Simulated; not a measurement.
## Point defect W interstitial in the NiAs-type model of WN (P6_3/mmc)

All values below come from PBE, PAW (plane waves to 420 eV). Cell and caveats: 96-site cell; 4×4×3 shifted k-points; start: void with 3N nearest; no spin–orbit coupling; finite-size errors of tenths of an eV; the relaxation kept the symmetry of the starting site; relaxed from one start, so a lower configuration may exist; flagged in the runs: a host that isn't quite at rest in this cell.

Neighbours after relaxation, in Å: of the W atom: N 1.93, N 1.93, N 1.93.

Formation energies E_f are those of the neutral cell. Chemical conditions: N-rich (Δμ(W) = -0.34 eV; only phases computed here count, gases as isolated molecules at 0 K); W-rich (Δμ(W) = 0.00 eV; only phases computed here count, gases as isolated molecules at 0 K). Reference phases: W: bcc W.

The name describes the start; the neighbours show where the added atom ended.

| charge | moment (μB) | largest move off a lattice site (Å) | E_f, N-rich (eV) | E_f, W-rich (eV) |
|---|---|---|---|---|
| 0 | not spin-polarised | 0.32 | 10.24 | 9.89 |

Flagged in the runs: a host that isn't quite at rest in this cell.
